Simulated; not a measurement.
Output of an unnamed-code run (abridged):

```
WARN the atoms were moved onto the symmetric positions of the space group found under crystal.symmetry.tolerance 1.0e-5 (fractional …
WARN dft: RAYON_NUM_THREADS=1 ignored (pool sized by the plan → 1); use --threads N
Pseudopotentials: kind: paw
Pseudopotential: Zn, paw, valence charge 12
Pseudopotential: Co, paw, valence charge 17
Crystal: 2 atoms, lattice volume = 24.928 Å³
Basis set: ecut = 420 eV, 513 PW (Γ), exchange–correlation on 36×36×60 points (8 copies of the dense FFT grid, shifted against one another)
Bands: 20, of which v1, the nominal top of the filled ones, is band 15 counted from 1 (14 counted from 0)
Symmetry: 6 space group operations
Space group: P3m1 (ITA 156), of the structure as read, at distance tolerance 2.9e-5 Å
Magnetic group: BNS 156.49 (UNI 1279), of the structure as read, at distance tolerance 2.9e-5 Å
k-points: 168 of 1568 (time reversal used)
PAW frozen core: Zn, regenerated for the run's functional, and the local potential with it
PAW frozen core: Co, regenerated for the run's functional, and the local potential with it
Initial density: superposition of atomic densities (chi_scale 0.1, normalization cell)
Starting moments: Σ|m| = 3 μB on 1 of 2 sites
Initial wavefunctions: pseudopotential atomic-orbital guess
Eigensolver: davidson
Functional: x = pbesol(κ = 0.804, μ = 0.12345679012345678), c = pbesol(β = 0.046)
SCF iter   1: F=—  HF=-8373.764386 eV  |F-HF|=—  |Δ(HF+E_count)|=         —  Δρ=1.19e-1 (↑1.19e-1 ↓9.55e-2)  dr2=2.21e0  dr2_m=2.21e0  M=1.641 μB ∫|m|=1.793 μB  β_m=0.30  ethr=3.10e-3  ⟨swp⟩=5.3  Hψ=27886  notcnv=0
Mixer restart at iter 1: flushing history
all-band conjugate gradients solve this SCF's bands
preconditioner: auto → none
SCF iter   2: F=—  HF=-8373.555594 eV  |F-HF|=—  |Δ(HF+E_count)|=   2.09e-1  Δρ=8.50e-2 (↑7.69e-2 ↓8.50e-2)  dr2=1.06e0  dr2_m=1.41e0  M=1.530 μB ∫|m|=1.697 μB  β_m=0.62  ethr=3.10e-3  ⟨swp⟩=2.0  Hψ=13939  notcnv=0  defer=253
SCF iter   3: F=—  HF=-8374.544746 eV  |F-HF|=—  |Δ(HF+E_count)|=   9.89e-1  Δρ=7.78e-2 (↑7.78e-2 ↓6.84e-2)  dr2=3.50e0  dr2_m=7.19e-3  M=1.544 μB ∫|m|=1.738 μB  β_m=0.48  ethr=3.10e-3  ⟨swp⟩=3.2  Hψ=15772  notcnv=0  defer=254
SCF iter   4: F=—  HF=-8373.873142 eV  |F-HF|=—  |Δ(HF+E_count)|=   6.72e-1  Δρ=4.30e-2 (↑2.09e-2 ↓4.30e-2)  dr2=8.08e-1  dr2_m=3.80e-2  M=1.319 μB ∫|m|=1.531 μB  β_m=0.36  ethr=3.10e-3  ⟨swp⟩=2.9  Hψ=16695  notcnv=0  defer=249
SCF iter   5: F=—  HF=-8373.774073 eV  |F-HF|=—  |Δ(HF+E_count)|=   9.91e-2  Δρ=6.14e-3 (↑4.17e-3 ↓6.14e-3)  dr2=2.07e-2  dr2_m=7.25e-4  M=1.354 μB ∫|m|=1.571 μB  β_m=0.66  ethr=2.78e-3  ⟨swp⟩=2.0  Hψ=10865  notcnv=0  defer=260
SCF iter   6: F=—  HF=-8373.779210 eV  |F-HF|=—  |Δ(HF+E_count)|=   5.14e-3  Δρ=3.79e-3 (↑2.69e-3 ↓3.79e-3)  dr2=4.75e-3  dr2_m=6.26e-4  M=1.360 μB ∫|m|=1.581 μB  β_m=0.63  ethr=7.15e-5  ⟨swp⟩=2.0  Hψ=13974  notcnv=0  defer=251
SCF iter   7: F=—  HF=-8373.778715 eV  |F-HF|=—  |Δ(HF+E_count)|=   4.96e-4  Δρ=1.77e-3 (↑1.77e-3 ↓1.49e-3)  dr2=6.10e-4  dr2_m=3.63e-4  M=1.358 μB ∫|m|=1.580 μB  β_m=0.81  ethr=1.64e-5  ⟨swp⟩=2.1  Hψ=9910  notcnv=0  defer=251
   [... 2 lines left out ...]
SCF iter  10: F=—  HF=-8373.778580 eV  |F-HF|=—  |Δ(HF+E_count)|=   4.99e-7  Δρ=4.49e-5 (↑4.49e-5 ↓3.63e-5)  dr2=6.83e-7  dr2_m=1.28e-7  M=1.354 μB ∫|m|=1.575 μB  β_m=0.78  ethr=5.70e-8  ⟨swp⟩=2.6  Hψ=9970  notcnv=0  defer=251
SCF iter  11: F=—  HF=-8373.778582 eV  |F-HF|=—  |Δ(HF+E_count)|=   1.67e-6  Δρ=3.98e-5 (↑1.04e-5 ↓3.98e-5)  dr2=2.75e-7  dr2_m=1.33e-7  M=1.355 μB ∫|m|=1.575 μB  β_m=0.74  ethr=2.36e-9  ⟨swp⟩=2.4  Hψ=11410  notcnv=0  defer=251
SCF iter  12: F=—  HF=-8373.778582 eV  |F-HF|=—  |Δ(HF+E_count)|=   2.42e-9  Δρ=2.10e-5 (↑5.89e-6 ↓2.10e-5)  dr2=1.40e-7  dr2_m=1.84e-8  M=1.355 μB ∫|m|=1.575 μB  β_m=0.87  ethr=9.47e-10  ⟨swp⟩=1.5  Hψ=8307  notcnv=0  defer=251
SCF iter  13: F=—  HF=-8373.778582 eV  |F-HF|=—  |Δ(HF+E_count)|=   3.15e-8  Δρ=1.81e-5 (↑1.14e-5 ↓1.81e-5)  dr2=1.47e-7  dr2_m=3.08e-9  M=1.355 μB ∫|m|=1.575 μB  β_m=0.61  ethr=4.83e-10  ⟨swp⟩=2.7  Hψ=11673  notcnv=0  defer=251
SCF iter  14: F=—  HF=-8373.778582 eV  |F-HF|=—  |Δ(HF+E_count)|=   1.38e-8  Δρ=5.87e-6 (↑3.77e-6 ↓5.87e-6)  dr2=1.51e-8  dr2_m=3.43e-10  M=1.355 μB ∫|m|=1.575 μB  β_m=0.78  ethr=4.83e-10  ⟨swp⟩=1.7  Hψ=7233  notcnv=0  defer=251
SCF iter  15: F=-8373.778582 eV  HF=-8373.778582 eV  |F-HF|=3.34e-9  |Δ(HF+E_count)|=   1.71e-9  Δρ=2.86e-6 (↑1.51e-6 ↓2.86e-6)  dr2=3.55e-9  dr2_m=1.22e-10  M=1.355 μB ∫|m|=1.575 μB  ethr=5.19e-11  ⟨swp⟩=5.4  Hψ=25007  notcnv=0
SCF 1 converged in 15 iterations: F = -8373.778582 eV  dr2 = 3.55e-9
SCF converged after 15 iterations
Magnetization: 1.3547 μB (15.1774 up, 13.8226 down)
Absolute magnetization: 1.5756 μB (∫|ρ↑−ρ↓|, with the PAW one-centre terms)
Spin contamination: 0.0452 ħ² per cell (⟨S²⟩ above its minimum at these occupations)
Per-site moments (μB) at R_I (Å): [(-0.027704159440279378, 1.0497129941319023), (1.456738145664754, 1.0497129941319023)]
Free energy (F): -8373.778582 eV
Harris-Foulkes:  -8373.778582 eV  (|F-HF|=3.34e-9)
Internal energy: -8373.767679 eV  (E = F + TS)
E sigma→0 (E₀):  -8373.773130 eV
Entropy (-TS):   -0.010903 eV (-5.451 meV/atom)
Fermi energy:    14.575683 eV
--- Per-component energies (eV) ---
  E_band       = -214.620367
  E_kinetic    = 583.574730
  E_local      = -4566.964584  (includes V_loc(G=0)·N_el)
  E_nonlocal   = 1069.167920
  E_hartree    = 1917.276454
  E_xc         = -293.748062
  E_vxc        = -257.359616  (∫ρ·V_xc dr)
  E_paw        = -3270.274670  (= ΣΔE_a)
  E_vpaw       = -877.587483  (= ΣTr[D̂ρ^β])
  E_aug_tail   = -0.000308  (compensation charges beyond the density's cutoff)
  E_ewald      = -3813.784932
  E_core_change = 0.985774  (= ΣΔE_core)
  E_smearing   = -0.010903  (= −TS)
  E_closure    = 0.000000  (closes the sum)
  Σ components = -8373.778582   (vs F -8373.778582, Δ=0.00e0)
--- Forces (eV/Å), atoms counted from 1 ---
  atom   1  Zn     0.00000000     0.00000000    -0.34412506
  atom   2  Co    -0.00000000    -0.00000000     0.34412953
  max |Σ_I F_I| component: 4.47e-6 eV/Å
--- Stress (GPa, compression-positive) ---
       -9.898548       0.000000       0.000000
        0.000000      -9.898548       0.000000
        0.000000       0.000000      -9.403589
  P = ⅓ Tr σ = -9.7336 GPa (-97.336 kbar)
  The stress holds the Pulay correction. Without it, at fixed plane waves, as pw.x and ABINIT print it: P = -9.8777 GPa
--- Band table (eV; the first three rows and the last of 336) ---
  k-point 0 ↑: bands = ["-80.8120", "-44.1684", "-44.1684", "-44.1650", "4.4244", "6.7155", "7.2126", "7.2126", "7.7603", "7.7603", "11.0839", "12.4609", "12.4609", "12.9796", "13.2678", "13.2678", "17.6404", "33.5533", "33.5533", "34.1565"]
  k-point 1 ↑: bands = ["-80.8120", "-44.1684", "-44.1684", "-44.1650", "4.5461", "6.7380", "7.2106", "7.2106", "7.7596", "7.7596", "10.7901", "12.4667", "12.4667", "12.5460", "13.2658", "13.2658", "18.6081", "33.6551", "33.6551", "34.1770"]
  k-point 2 ↑: bands = ["-80.8120", "-44.1684", "-44.1684", "-44.1652", "4.8826", "6.8212", "7.2061", "7.2061", "7.7579", "7.7579", "9.8342", "12.1166", "12.4813", "12.4813", "13.2605", "13.2605", "20.7219", "32.5025", "33.9178", "33.9178"]
  k-point 167 ↓: bands = ["-79.0749", "-42.5601", "-42.5547", "-42.5373", "7.0252", "7.0515", "7.2175", "7.3206", "7.5286", "12.4980", "12.7472", "13.0236", "13.3803", "14.3046", "15.9034", "18.4030", "18.7666", "19.8232", "20.5269", "22.1348"]
```

The structure:

```xyz
2
Lattice="2.6203 0.0000 0.0000 -1.3101 2.2692 0.0000 0.0000 0.0000 4.1925" Properties=species:S:1:pos:R:3 pbc="T T T"
Zn     1.3101     0.7564     0.0500
Co     0.0000     0.0000     2.0963
```
Moments meant for the start (each program seeds them in its own way; μB, in the order of the atoms Zn Co): 0.0 3.0.

Task: What input produced this log?

Result: Other spellings and defaults could give the same log, and not every line can be read from it. The input that was run (DFT, PBEsol, plane waves, default PAW files made with PBE):

Unnamed-code input:
```yaml
# ZnCo
crystal:
  lattice:
    - [2.620256, 0.000000, 0.000000]
    - [-1.310128, 2.269209, 0.000000]
    - [0.000000, 0.000000, 4.192538]
  atoms:
    - { symbol: Zn, position: [0.666667, 0.333333, 0.011926] }
    - { symbol: Co, position: [0.000000, 0.000000, 0.500000], spin: 3.0 }
basis:
  ecutwfc: 420.0
kpoints:
  mp_grid: { grid: [14, 14, 8] }
hamiltonian:
  xc: pbesol
  pseudopotentials: { kind: paw }
magnetization:
  spin_polarized: true
scf:
  occupations: { method: gaussian, width: 0.1 }
output:
  forces: true
  eigenvalues: true
  stress: true
```

The starting cell comes from a database of computed structures (which also holds hypothetical and non-ambient phases and stackings), without a prior relaxation at this level. Its lattice was rescaled by up to half a per cent. One atom was moved a little off its site on purpose. With one magnetic atom in the cell only a parallel order is possible. With a pressure of about -10 GPa the cell is away from its equilibrium volume at this level. The unnamed code's pressure includes its estimate of the finite-basis (Pulay) stress.

The unnamed code is a first-principles code.
